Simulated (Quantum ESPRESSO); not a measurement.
Quantum ESPRESSO run on TiRh (P4/mmm, 2 atoms in the cell): self-consistent single point

Method: LDA (PZ), GBRV 1.5 ultrasoft (LDA) pseudopotentials (plane waves; Quantum ESPRESSO).

This input was run:

```fortran
&control
   calculation = 'scf'
   prefix = 'pwscf'
   outdir = './tmp/'
   pseudo_dir = './'
   tprnfor = .true.
   tstress = .true.
/
&system
   ibrav = 6
   A = 2.9494550000
   C = 3.3067850000
   nat = 2
   ntyp = 2
   ecutwfc = 50
   ecutrho = 400
   occupations = 'smearing'
   smearing = 'cold'
   degauss = 0.0036749
/
&electrons
   conv_thr = 1.0d-10
   mixing_beta = 0.3
/
ATOMIC_SPECIES
Rh   102.9055  rh_lda_v1.4.uspp.F.UPF
Ti    47.8670  ti_lda_v1.4.uspp.F.UPF
ATOMIC_POSITIONS angstrom
Rh    0.0000000000    0.0000000000    0.0000000000
Ti    1.4747275000    1.4747275000    1.6533925000
K_POINTS automatic
15 15 13  0 0 0
```

Log, with long lists cut:

```
     G-vector sticks info
     --------------------
     sticks:   dense  smooth     PW     G-vecs:    dense   smooth      PW
     Sum         989     497    149                26211     9285    1635

     bravais-lattice index     =            6
     lattice parameter (alat)  =       5.5737  a.u.
     unit-cell volume          =     194.1271 (a.u.)^3
     number of atoms/cell      =            2
     number of atomic types    =            2
     number of electrons       =        27.00
     number of Kohn-Sham states=           18
     kinetic-energy cutoff     =      50.0000  Ry
     charge density cutoff     =     400.0000  Ry
     scf convergence threshold =      1.0E-10
     mixing beta               =       0.3000
     number of iterations used =            8  plain     mixing
     Exchange-correlation=  SLA  PZ   NOGX NOGC
                           (   1   1   0   0   0   0   0)

     crystal axes: (cart. coord. in units of alat)
               a(1) = (   1.000000   0.000000   0.000000 )
               a(2) = (   0.000000   1.000000   0.000000 )
               a(3) = (   0.000000   0.000000   1.121151 )

     reciprocal axes: (cart. coord. in units 2 pi/alat)
               b(1) = (  1.000000  0.000000  0.000000 )
               b(2) = (  0.000000  1.000000  0.000000 )
               b(3) = (  0.000000  0.000000  0.891940 )

     ./rh_lda_v1.4.uspp.F.UPF
     Pseudo is Ultrasoft + core correction, Zval = 15.0
     Using radial grid of  969 points,  7 beta functions with:
     Q(r) pseudized with  8 coefficients,  rinner =    1.200   1.200   1.200
                                                       1.200   1.200

     ./ti_lda_v1.4.uspp.F.UPF
     Pseudo is Ultrasoft + core correction, Zval = 12.0
     Using radial grid of  851 points,  6 beta functions with:
     Q(r) pseudized with  6 coefficients,  rinner =    1.000   1.000   1.000
                                                       1.000   1.000

     atomic species   valence    mass     pseudopotential
     Rh               15.00   102.90550     Rh( 1.00)
     Ti               12.00    47.86700     Ti( 1.00)

     16 Sym. Ops., with inversion, found

   Cartesian axes

     site n.     atom                  positions (alat units)
         1        Rh     tau(   1) = (   0.0000000   0.0000000   0.0000000  )
         2        Ti     tau(   2) = (   0.5000000   0.5000000   0.5605756  )

     number of k points=   252  Marzari-Vanderbilt smearing, width (Ry)=  0.0037

     Number of k-points >= 100: set verbosity='high' to print them.

     Dense  grid:    26211 G-vectors     FFT dimensions: (  36,  36,  40)

     Smooth grid:     9285 G-vectors     FFT dimensions: (  25,  25,  30)

     Initial potential from superposition of free atoms

     starting charge      25.4999, renormalised to      27.0000

     negative rho (up, down):  5.454E-02 0.000E+00

     Self-consistent Calculation

     iteration #  1     ecut=    50.00 Ry     beta= 0.30
     Davidson diagonalization with overlap
     ethr =  1.00E-02,  avg # of iterations =  2.0

     negative rho (up, down):  5.748E-02 0.000E+00

     total energy              =    -288.07613961 Ry
     estimated scf accuracy    <       7.69670323 Ry

     iteration #  2     ecut=    50.00 Ry     beta= 0.30
     Davidson diagonalization with overlap
     ethr =  1.00E-02,  avg # of iterations =  3.2

     negative rho (up, down):  5.619E-02 0.000E+00

     total energy              =    -290.64384827 Ry
     estimated scf accuracy    <       5.15820299 Ry

     iteration #  3     ecut=    50.00 Ry     beta= 0.30
     Davidson diagonalization with overlap
     ethr =  1.00E-02,  avg # of iterations =  1.4

     negative rho (up, down):  5.596E-02 0.000E+00

     total energy              =    -290.78659929 Ry
     estimated scf accuracy    <       1.23612321 Ry

   [... 13 blocks of this kind left out ...]

     iteration # 17     ecut=    50.00 Ry     beta= 0.30
     Davidson diagonalization with overlap
     ethr =  4.78E-12,  avg # of iterations =  2.4

     negative rho (up, down):  5.426E-02 0.000E+00

     total energy              =    -290.69635071 Ry
     estimated scf accuracy    <          8.2E-10 Ry

     iteration # 18     ecut=    50.00 Ry     beta= 0.30
     Davidson diagonalization with overlap
     ethr =  3.04E-12,  avg # of iterations =  1.5

     negative rho (up, down):  5.426E-02 0.000E+00

     End of self-consistent calculation

     Number of k-points >= 100: set verbosity='high' to print the bands.

     the Fermi energy is    18.5610 ev

!    total energy              =    -290.69635071 Ry
     estimated scf accuracy    <          8.3E-11 Ry
     smearing contrib. (-TS)   =      -0.00000481 Ry
     internal energy E=F+TS    =    -290.69634590 Ry

     The total energy is F=E-TS. E is the sum of the following terms:
     one-electron contribution =     -60.50787584 Ry
     hartree contribution      =      48.19321212 Ry
     xc contribution           =     -47.75254181 Ry
     ewald contribution        =    -230.62914038 Ry

     convergence has been achieved in  18 iterations

     negative rho (up, down):  5.426E-02 0.000E+00

     Forces acting on atoms (cartesian axes, Ry/au):

     atom    1 type  1   force =     0.00000000    0.00000000    0.00000000
     atom    2 type  2   force =     0.00000000    0.00000000    0.00000000

     Total force =     0.000000     Total SCF correction =     0.000000

     negative rho (up, down):  5.426E-02 0.000E+00
          total   stress  (Ry/bohr**3)                   (kbar)     P=      -45.79
  -0.00038686   0.00000000   0.00000000          -56.91        0.00        0.00
   0.00000000  -0.00038686   0.00000000            0.00      -56.91        0.00
   0.00000000   0.00000000  -0.00016019            0.00        0.00      -23.56

   JOB DONE.
```

The run converged in 18 iterations.

The starting cell comes from a database of published, mostly measured structures (it also holds non-ambient and calculated ones), without a prior relaxation at this level. Its lattice was rescaled by a random factor within 2.5 % of one. Spin polarisation is off. With a pressure of about -5 GPa the cell is away from its equilibrium volume at this level.

Cost on one core of a shared machine: roughly 90 s.
